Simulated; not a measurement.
# Na2HF4, pressure series

The reference is Na2HF4 (space group P2/m, No. 10; a = 4.3852 Å, b = 3.8492 Å, c = 5.7201 Å, α = γ = 90.00°, β = 107.33°; a cell from a computed database, its experimental status unchecked).

Cell and atoms are relaxed at each pressure.

Level of theory: PBEsol/PAW, without spin-orbit coupling.

Notes on the quantities. enthalpy: H = E + PV relative to the base's energy.

```json
[
 {"change": "base", "enthalpy": "–", "volume per atom": "13.17 Å³"},
 {"change": "pressure −2 GPa", "enthalpy": "-0.17 eV/atom", "volume per atom": "[?]"},
 {"change": "pressure −1 GPa", "enthalpy": "-0.08 eV/atom", "volume per atom": "13.64 Å³"},
 {"change": "pressure 0.9 GPa", "enthalpy": "+0.07 eV/atom", "volume per atom": "12.78 Å³"}
]
```

Question: Fill in the withheld entries from the trend.

Answer: 
- pressure −2 GPa, volume per atom: 14.24 Å³

All cells use an 8×9×6 k-mesh. Load acts through the strain it causes; cell and atoms are relaxed under it. Whether these cells are dynamically stable was not tested. The final runs are not spin-polarised. Na2HF4 has an odd number of electrons per cell, so without spin every cell here comes out metallic; a magnetic state could lie lower.
